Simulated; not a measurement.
What x(W) = 0.5, 8 atoms, Pmm2 does to Re

The parent structure is Re in the hcp (Mg type) structure (space group P6_3/mmc, No. 194; a = 2.758 Å, c = 4.463 Å).

The other end (x = 1) is W in the hcp (Mg type) structure (space group P6_3/mmc, No. 194; a model cell, its experimental status unchecked): 16.30 Å³/atom, gap zero; this end may not be an ambient phase.

Now apply this change: a fraction x = 0.5 of the Re sites is given to W, ordered in a cell of 8 atoms (starting symmetry Pmm2) and fully relaxed.

All numbers come from plane-wave PAW DFT at the r2SCAN level (unnamed code 500 eV), spin-orbit coupling left out. k-mesh 15×11×6 (Γ-centred); smearing 0.05 eV (Fermi–Dirac), for the changed cell.

| quantity | base | changed | shift |
|---|---|---|---|
| volume per atom | 14.70 Å³ | 15.35 Å³ | +0.656 Å³ |
| shortest interatomic distance | 5.180 bohr | 5.032 bohr | -0.148 bohr |
| band gap | zero | zero | – |
| mixing energy (to 0.01 eV only: unlike meshes or grids) (against an end that may be hypothetical) | – | -0.22 eV/atom | – |
| deviation of the volume from the linear (Vegard-type) interpolation | – | -1.0 % | – |

Each cell is one ordered arrangement of few atoms, which overstates ordering effects compared with a random alloy. Stability against distortions was not tested. All final runs are without spin polarisation. Under x(W) = 0.5, 8 atoms, Pmm2 the cell changed shape so far that it is another structure. The hcp end is not the structure that W has at room temperature and ambient pressure, which is bcc. The mixing energy therefore includes the gain from leaving an unfavourable hcp W, and doesn't show that the alloy is stable against Re and bcc W.
